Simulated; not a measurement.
CuCl, thickness series

The reference is CuCl in the zinc blende structure (space group F-43m, No. 216; a = 5.4240 Å). Axes: x, y, z lie along the cube axes.

Free-standing slabs (2 atom(s) a layer) normal to [110] with 15 Å of vacuum; in-plane cell held at bulk.

Levels (PAW): PBE (420 eV, no spin-orbit coupling); r2SCAN (500 eV, no SOC).

The base cell above is that of PBE; each level relaxes its own structures.

```csv
case,"shift of the gap caused by the change, PBE","shift of the gap caused by the change, r2SCAN"
1 layer,+1.99 eV,___
2 layers,+0.89 eV,+0.81 eV
3 layers,+1.00 eV,___
4 layers,+1.25 eV,+0.99 eV
5 layers,+0.59 eV,+0.50 eV
6 layers,+1.01 eV,+0.89 eV
7 layers,+0.53 eV,___
```

What belongs in the blanks?


- 1 layer, shift of the gap caused by the change, r2SCAN: +1.81 eV
- 3 layers, shift of the gap caused by the change, r2SCAN: +0.81 eV
- 7 layers, shift of the gap caused by the change, r2SCAN: +0.46 eV

PBE lies above r2SCAN in every row, by about 0.1 eV to 0.3 eV. Near ties aside, they put the cases in the same order.

The slabs' atoms move far from their bulk sites on relaxation, so the shifts are not those of thickness alone. Under PBE, the 6-layer slab parts into what are nearly two 3-layer slabs, and its shift is close to that of 3 layers. Stability against distortions was not tested. No Hubbard U is applied. All final runs are without spin polarisation.
